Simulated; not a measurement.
Consider HfN in the rock salt structure (space group Fm-3m, No. 225).

```
CELL_PARAMETERS angstrom
      0.00000     2.25082     2.25082
      2.25082     0.00000     2.25082
      2.25082     2.25082     0.00000
ATOMIC_POSITIONS crystal
  N  0.00000 0.00000 0.00000
  Hf 0.50000 0.50000 0.50000
```

Cartesian axes are those of the cell as printed.

All numbers come from PBEsol (plane waves to 420 eV, PAW, without spin-orbit coupling).

For the base:

The pressure is 0.0 GPa and the shortest interatomic distance is 2.251 Å.

Now apply this change: the symmetric strain tensor [0.0117 0.0064 0.0118; 0.0064 0.0102 0.0020; 0.0118 0.0020 -0.0143]; the atoms relax in the strained cell.

Problem. How does this affect the energy relative to the base?

Solution. The energy increases by 11 meV/atom.

Problem. Predict the new pressure.

Solution. The pressure (mean of the normal stresses, compression positive) goes from zero to -1.6 GPa.

Problem. What does the calculation give for the shortest interatomic distance after the change?

Solution. The shortest interatomic distance decreases by 0.032 Å (2.251 Å → 2.219 Å).

Without a gap, meshes like the base's 18×18×18 leave anisotropic stresses uncertain by several tenths of a GPa, and small strain energies with them. Whether these cells are dynamically stable was not tested. All final runs are without spin polarisation. An odd electron count without spin: HfN.

The program is a quantum-chemistry and plane-wave code.
